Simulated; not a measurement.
```yaml
crystal:
  lattice:
    - [4.17207, 0.00000, 0.00000]
    - [0.00000, 4.17207, 0.00000]
    - [0.00000, 0.00000, 33.05532]
  atoms:
    - { symbol: Sr, position: [0.00000, 0.00000, 0.06473] }
    - { symbol: O, position: [0.50000, 0.50000, 0.06479] }
    - { symbol: Zr, position: [0.50000, 0.50000, 0.12785] }
    - { symbol: O, position: [0.50000, 0.00000, 0.12781] }
    - { symbol: O, position: [0.00000, 0.50000, 0.12781] }
    - { symbol: Sr, position: [0.00000, 0.00000, 0.19099] }
    - { symbol: O, position: [0.50000, 0.50000, 0.19098] }
    - { symbol: Zr, position: [0.50000, 0.50000, 0.25408] }
    - { symbol: O, position: [0.50000, 0.00000, 0.25408] }
    - { symbol: O, position: [0.00000, 0.50000, 0.25408] }
    - { symbol: Sr, position: [0.00000, 0.00000, 0.31717] }
    - { symbol: O, position: [0.50000, 0.50000, 0.31718] }
    - { symbol: Zr, position: [0.50000, 0.50000, 0.38030] }
    - { symbol: O, position: [0.50000, 0.00000, 0.38034] }
    - { symbol: O, position: [0.00000, 0.50000, 0.38034] }
    - { symbol: Sr, position: [0.00000, 0.00000, 0.44342] }
    - { symbol: O, position: [0.50000, 0.50000, 0.44337] }
    - { symbol: Zr, position: [0.50000, 0.50000, 0.50673] }
    - { symbol: O, position: [0.50000, 0.00000, 0.50739] }
    - { symbol: O, position: [0.00000, 0.50000, 0.50739] }
    - { symbol: La, position: [0.00000, 0.00000, 0.57722] }
    - { symbol: O, position: [0.50000, 0.50000, 0.56851] }
    - { symbol: Sc, position: [0.50000, 0.50000, 0.63105] }
    - { symbol: O, position: [0.50000, 0.00000, 0.62561] }
    - { symbol: O, position: [0.00000, 0.50000, 0.62561] }
    - { symbol: La, position: [0.00000, 0.00000, 0.69981] }
    - { symbol: O, position: [0.50000, 0.50000, 0.69245] }
    - { symbol: Sc, position: [0.50000, 0.50000, 0.75408] }
    - { symbol: O, position: [0.50000, 0.00000, 0.75408] }
    - { symbol: O, position: [0.00000, 0.50000, 0.75408] }
    - { symbol: La, position: [0.00000, 0.00000, 0.80835] }
    - { symbol: O, position: [0.50000, 0.50000, 0.81570] }
    - { symbol: Sc, position: [0.50000, 0.50000, 0.87710] }
    - { symbol: O, position: [0.50000, 0.00000, 0.88255] }
    - { symbol: O, position: [0.00000, 0.50000, 0.88255] }
    - { symbol: La, position: [0.00000, 0.00000, 0.93094] }
    - { symbol: O, position: [0.50000, 0.50000, 0.93965] }
    - { symbol: Zr, position: [0.50000, 0.50000, 0.00142] }
    - { symbol: O, position: [0.50000, 0.00000, 0.00077] }
    - { symbol: O, position: [0.00000, 0.50000, 0.00077] }
```

These are PBE (plane waves to 420 eV, PAW) values and carry that method's errors. Scalar-relativistic, without spin–orbit coupling. Its k-point mesh 9×9×1, Fermi–Dirac width 0.05 eV.

Task: This cell holds two materials in layers. Name them, and give its gap.

Result: A (001) superlattice of 4 unit cells of SrZrO3 and 4 of LaScO3 (both in the cubic perovskite type), in-plane lattice that of SrZrO3; the last plane of LaScO3 is replaced by that of SrZrO3, so both interfaces are alike; the cell holds Sr4O24Zr5La4Sc3 (SrZrO3 and LaScO3 held in this type, which need not be the stable form; untilted and non-polar, as the cell's symmetry holds it, where a distortion can lie lower).
The strain of bulk LaScO3 held on this lattice, in plane and along the normal comes out as +2.49 %, then -1.10 % and the PBE gap of the superlattice by band count comes out as none or nearly none, so that it is metallic: both interfaces join LaO to ZrO2, which leaves one electron per cell more than the closed-shell ions take (321 in all, an odd number), so this says nothing of a gap in either material. The band offsets comes out as not given, since the middle of a layer isn't like its bulk (the averaged potential bends, or planes rumple or pair).
